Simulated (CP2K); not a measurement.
Input and output of a self-consistent single point for the (001) slab of Y (cut from a parent of space group no. 194; 4 atoms in the cell) (CP2K).

Method of the run: PBE, GPW, DZVP-MOLOPT-PBE-GTH basis, GTH-PBE potentials (POTENTIAL_UZH) (CP2K).

The change in words: atoms moved at random. Reference geometry:
```xyz
4
Lattice="3.6375 0.0000 0.0000 -1.8188 3.1502 0.0000 0.0000 0.0000 24.7385" Properties=species:S:1:pos:R:3 pbc="T T T"
Y      0.0000     0.0000    16.7385
Y      0.0000     0.0000    10.9128
Y      0.0000     2.1001     8.0000
Y      1.8188     1.0501    13.8257
```

Reference input (self-consistent single point, DFT PBE, GPW, DZVP-MOLOPT-PBE-GTH basis, GTH-PBE potentials (POTENTIAL_UZH)): CUTOFF = 500 Ry; REL_CUTOFF = 50 Ry; SMEAR/METHOD = GAUSSIAN; SIGMA = 0.2 eV; KPOINTS/SCHEME = MONKHORST-PACK 10 10 1; GAMMA_CENTERED = T; XC_FUNCTIONAL = PBE; Y/BASIS_SET = DZVP-MOLOPT-PBE-GTH-q11; Y/POTENTIAL = GTH-PBE-q11; METHOD = GPW; EPS_DEFAULT = 1e-10; NGRIDS = 5. This run's input differs from it in these lines:

```diff
@@ -70,6 +70,6 @@
       SCALED
-      Y        0.00000000     0.00000000     0.67661700
-      Y        0.00000000     0.00000000     0.44112600
-      Y        0.33333300     0.66666700     0.32338300
-      Y        0.66666700     0.33333300     0.55887400
+      Y        0.01124000     0.02209400     0.67294500
+      Y        0.00543800     0.00395000     0.44182600
+      Y        0.31513400     0.64808400     0.32328300
+      Y        0.66818800     0.32587300     0.56194600
     &END COORD
```

Output, abridged:

```
 SCF WAVEFUNCTION OPTIMIZATION

  Step     Update method      Time    Convergence         Total energy    Change
     1 NoMix/Diag. 0.20E+00      -     1.26996882      -153.4643700295 -1.53E+02
     2 Broy./Diag. 0.20E+00      -     0.05195359      -153.0344384389  4.30E-01
     3 Broy./Diag. 0.20E+00      -     0.04840428      -152.9141794092  1.20E-01
     4 Broy./Diag. 0.20E+00      -     0.01743003      -152.8133435548  1.01E-01
     5 Broy./Diag. 0.20E+00      -     0.02853796      -152.6723081501  1.41E-01
     6 Broy./Diag. 0.20E+00      -     0.01259866      -152.6762661458 -3.96E-03
   [... 28 lines left out ...]
    35 Broy./Diag. 0.20E+00      -     0.00000012      -152.6723612640  9.25E-07
    36 Broy./Diag. 0.20E+00      -     0.00000012      -152.6723612913 -2.74E-08
    37 Broy./Diag. 0.20E+00      -     0.00000015      -152.6723613553 -6.40E-08
    38 Broy./Diag. 0.20E+00      -     0.00000003      -152.6723618471 -4.92E-07
  *** SCF run converged in    38 steps ***

  Overlap energy of the core charge distribution:               0.00000000000000
  Self energy of the core charge distribution:               -287.31121319229942
  Core Hamiltonian energy:                                     63.66914366279574
  Hartree energy:                                              91.08949216688676
  Exchange-correlation energy:                                -20.11304636753643
  Smearing free energy correction:                             -0.00673811707536
  Fermi energy:                                                 0.07202788059048

  Total energy:                                              -152.67236184710188
  Total energy (extrapolated to sigma->0):                   -152.66899278856420

                     Mulliken Population Analysis

   [... lines left out ...]

 STRESS| Analytical stress tensor [bar]
 STRESS|                        x                   y                   z
 STRESS|      x       -6.43767670922E+03  -2.92234008654E+02  -1.99950664242E+02
 STRESS|      y       -2.92234008654E+02  -7.36095312169E+03  -1.54560579608E+03
 STRESS|      z       -1.99950664242E+02  -1.54560579608E+03  -2.94049182441E+03
 STRESS| 1/3 Trace                                            -5.57970721844E+03
```

The run converged in 38 iterations. Against the reference run the free energy stays essentially unchanged (within 1 meV/atom) and the largest force goes from 0.246 to 0.227 eV/Å.

The starting cell was generated: these elements placed on a structure prototype, without a prior relaxation; it need not be a known phase or ordering of this composition. The slab is cut from that crystal, and its faces are unrelaxed. Its lattice was rescaled in the plane by a random factor within 2.5 % of one. For this run, on top of that: atoms moved at random. The two faces of this cut differ, and no dipole correction was used. Values carry the incompleteness of an atom-centred basis.

Cost on one core of a shared machine: roughly 2 min.
